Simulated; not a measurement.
Cell and atoms of amorphous In9Ga9Zn9O36Cu:

```xyz
64
Lattice="9.2195 -0.1131 -0.0614 -0.1131 9.5597 -0.0755 -0.0614 -0.0755 9.3673" Properties=species:S:1:pos:R:3 pbc="T T T"
In     1.6065     4.3030     1.6634
In     5.9293     2.7719     8.3613
In     4.5885     9.1961     9.2231
In     2.9820     4.0725     6.7482
In     3.0270     7.9728     2.4162
In     7.4006     4.7422     1.9858
In     8.4041     1.7764     3.2993
In    -0.0880     5.3753     7.9577
In     0.9944     8.8513     5.1682
Ga     8.7836     2.3866     0.1913
Ga     1.0074     5.1959     4.5876
Ga     7.7556     8.7412     0.7986
Ga     0.1278     7.3210     2.5359
Ga     2.7926     6.8304     8.3415
Ga     0.5768     8.8143     8.4284
Ga     6.0961     8.2621     3.1479
Ga     4.0083     0.9845     6.1095
Ga     6.0237     6.3455     8.1969
Zn     2.5828     1.6701     8.9708
Zn     7.1555     0.0859     6.2795
Zn     5.9945     3.2021     5.1472
Zn     9.0785     2.2740     6.2348
Zn     7.3176     6.3027     5.0618
Zn     4.2061     5.1185     0.7069
Zn     4.3691     5.0661     3.6963
Zn     4.4388     7.5071     5.4916
Zn     4.5106     1.9030     2.3408
O      8.6486     0.4355     9.2544
O      8.0173     2.8373     7.8960
O      7.4396     6.8549     2.4010
O      6.3577     4.7591     3.9841
O      0.0202     6.8325     4.6256
O      1.3535     2.4044     0.8527
O      2.8689     5.1894     4.9760
O      7.3862     5.9999     7.0191
O      5.0884     3.7954     6.7674
O      4.6717     9.3940     2.1311
O      4.5946     1.8732     0.3137
O      0.7957     1.4967     4.6719
O      3.7419     3.9261     2.1920
O      9.0204     4.5953     0.4737
O      0.7239     4.2592     6.3107
O      6.3812     8.1512     5.0469
O      3.1013     8.9499     5.4648
O      4.5784     7.0532     3.5192
O      2.4362     9.2153     8.7922
O      5.4761     0.6800     7.2769
O      2.7090     2.0020     7.0390
O      6.0404     4.9447     0.0802
O      2.5981     4.9067     8.6917
O      7.3626     1.8242     5.1648
O      1.1607     7.1317     7.5322
O      7.4677     9.4441     2.5164
O      8.9959     9.3509     6.6842
O      0.0186     7.7352     0.5790
O      7.4271     2.6145     1.5738
O      0.1103     4.0549     3.3208
O      1.2127     8.8089     3.0358
O      4.3830     2.0114     4.4118
O      6.3142     8.0169     9.0812
O      3.7645     7.1364     0.5992
O      4.4050     6.8203     7.3135
O      1.6716     6.1909     2.5629
Cu     2.5053     2.0170     4.2527
```

The numbers are results of PBE, scalar-relativistic without spin-orbit coupling (plane waves to 420 eV, PAW), not measurements.

Preparation: random packing, a CHGNet melt and quench, and a DFT relaxation. O atoms were pushed apart under 1.9 Å during the dynamics, to hinder bonds among them. The hot cell started wider than the set density and was brought back towards it in steps. It is the lowest in DFT energy of 2 quenches. It is a model cell: composition and starting density were chosen by hand, and all elements were melted together. No dispersion term was used. Its density started from a set value of 5.95 and ended at 5.81 g/cm³. The simulated quench (nominally 260 K/ps over its main leg) is rapid and tends to freeze in more defects than a deposited or slowly cooled glass has. A cell of this size samples the disorder only roughly. Volume and shape were free in the relaxation. On a 2×2×2 Γ-centred mesh force components of up to 0.15 eV/Å stay, since the relaxation ran on the zone centre alone.

Neighbours within In-In 3.12 Å, In-Ga 2.90 Å, In-Zn 2.90 Å, In-O 2.56 Å, In-Cu 3.01 Å, Ga-Ga 2.68 Å, Ga-Zn 2.68 Å, Ga-O 2.62 Å, Ga-Cu 2.79 Å, Zn-Zn 2.68 Å, Zn-O 2.32 Å, Zn-Cu 2.79 Å, O-O 1.58 Å, O-Cu 2.38 Å, Cu-Cu 2.90 Å count as bonded. Two cations that share two anions don't count as bonded, nor two that share one unless they lie closer than In-In 3.04 Å, In-Ga 2.82 Å, In-Zn 2.82 Å, In-Cu 2.93 Å, Ga-Ga 2.61 Å, Ga-Zn 2.61 Å, Ga-Cu 2.72 Å, Zn-Zn 2.61 Å, Zn-Cu 2.72 Å, Cu-Cu 2.82 Å.

Task: Give the coordination numbers, mean bond lengths and angles.

Result: 
- Mean coordination of In by anions: 5.11 (1 with 4, 6 with 5, 2 with 6)
- Mean coordination of Ga by anions: 4.78 (2 with 4, 7 with 5); 1 close contacts or bonds to cations besides
- Mean coordination of Zn by anions: 4.00 (9 with 4)
- Mean coordination of O: 3.53 (17 with 3, 19 with 4)
- Mean coordination of Cu by anions: 2.00 (1 with 2); 1 close contacts or bonds to cations besides
- Mean In-O bond: 2.198 Å (spread 0.103 Å, 46 counted)
- Mean Ga-O bond: 1.977 Å (spread 0.148 Å, 43 counted)
- Mean Zn-O bond: 2.029 Å (spread 0.060 Å, 36 counted)
- Mean O-Cu bond: 1.860 Å (spread 0.024 Å, 2 counted)
- Bond angle at In: mean 105.7°, spread 27.7°
- Bond angle at Ga: mean 106.2°, spread 25.6°
- Bond angle at Zn: mean 110.0°, spread 20.2°
- Bond angle at O: mean 110.6°, spread 15.8°

Task: List the pairs of like atoms that count as bonded by the rules above.

Result: There are none by these rules.

Task: What Bader charges do the atoms carry, from a run on the zone centre alone?

Result: Means (range): In +1.79 e (+1.75 to +1.81), Ga +1.80 e (+1.75 to +1.84), Zn +1.22 e (+1.16 to +1.26), O -1.22 e (-1.27 to -1.15), Cu +0.65 e (+0.65 to +0.65).
```csv
atom,charge (e)
In1,+1.79
In2,+1.75
In3,+1.79
In4,+1.78
In5,+1.80
In6,+1.79
In7,+1.78
In8,+1.81
In9,+1.80
Ga10,+1.81
Ga11,+1.80
Ga12,+1.81
Ga13,+1.80
Ga14,+1.80
Ga15,+1.84
Ga16,+1.82
Ga17,+1.75
Ga18,+1.82
Zn19,+1.21
Zn20,+1.25
Zn21,+1.20
Zn22,+1.26
Zn23,+1.24
Zn24,+1.16
Zn25,+1.21
Zn26,+1.24
Zn27,+1.22
O28,-1.26
O29,-1.21
O30,-1.23
O31,-1.20
O32,-1.23
O33,-1.21
O34,-1.22
O35,-1.23
O36,-1.21
O37,-1.21
O38,-1.18
O39,-1.15
O40,-1.19
O41,-1.21
O42,-1.23
O43,-1.23
O44,-1.24
O45,-1.22
O46,-1.27
O47,-1.22
O48,-1.22
O49,-1.23
O50,-1.26
O51,-1.22
O52,-1.21
O53,-1.23
O54,-1.19
O55,-1.26
O56,-1.21
O57,-1.25
O58,-1.18
O59,-1.19
O60,-1.24
O61,-1.23
O62,-1.25
O63,-1.24
Cu64,+0.65
```
